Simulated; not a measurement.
**SrCl2: stress against strain**

SrCl2 (fluorite, Fm-3m, 29.089 Å³/atom at rest, cube axes along x, y and z) under a strain ε along a cube axis (axis z), the other axes held. PBE in a plane-wave DFT program (PAW, default set), 420 eV, 8×8×8 Γ-centred mesh, Fermi-Dirac smearing 0.05 eV; ions are relaxed within the symmetry of each cell. Stress is positive for a compressed cell.

Here s stands for strain and y for stress zz.

```csv
strain (%),stress zz (GPa)
-1.50,1.05
-1.00,0.69
-0.50,0.34
0.00,0.00
0.50,-0.33
1.00,-0.65
1.50,-0.96
3.00,?
```

**Question.** Using a straight line, estimate the missing y at s = 3.00 from the other rows, showing the fit.

**Answer.** Means: s 0, y 0.020. About the means, the sum of products is -4.6900 and the sum of squares of s is 7.0000; the slope is their ratio. Least squares gives y = 0.020 - 0.6700·s. Residuals (row less fit): 0.025, 0.000, -0.015, -0.020, -0.015, 0.000, 0.025; standard error 0.020 (degrees of freedom: 5). The slope gives the elastic constant C11 = 67 ± 0.8 GPa. At the withheld row, y = 0.020 - 0.6700 × 3.0 = -1.990 GPa. The calculation gives -1.85 GPa, 0.140 GPa above the prediction (4.8 % of the range of y with this row included). The row lies outside the fitted rows, so this is an extrapolation. From the scatter of the fitted rows alone, a prediction at this place has a standard error of 0.032 GPa, so the miss is 4.4 times that.

One order more, fitted to all 13 runs of the series, follows each within 0.01, so the miss is the next term of a smooth law. Rows are the converged runs of the series near zero and its far end; series whose fitted rows scatter by over a few per cent of the range, as at a crossing or softening among them, aren't shown in this form. Most that stay on the fit to the last digits aren't either.
